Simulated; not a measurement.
Cells marked so need not be the phases stable at ambient conditions, and some may be hypothetical.

 Where the default PAW files enter, the runs use the earlier of the program's two default sets.

No gap correction and no spin-orbit coupling; mid-gap values are interpolated between computed energies.

A. Sr₂MgMoO₆ (I4/m, not sure to be the ambient phase, 10 atoms a cell, 12.8 Å³ an atom, -7 GPa at this level), along the normal of (110)
B. NaBH₄ (P4_2/nmc, not sure to be the ambient phase, 12 atoms a cell, 8.6 Å³ an atom), along the normal of (111)
C. K4ZnP2 (R-3m, not sure to be the ambient phase, 7 atoms a cell, 34.2 Å³ an atom), along the normal of (001)

Rank these by mid-gap decay constant of the slowest evanescent state (lowest first), as r2SCAN gives it.

C (0.19 1/Å), A (0.38 1/Å), B (0.47 1/Å)
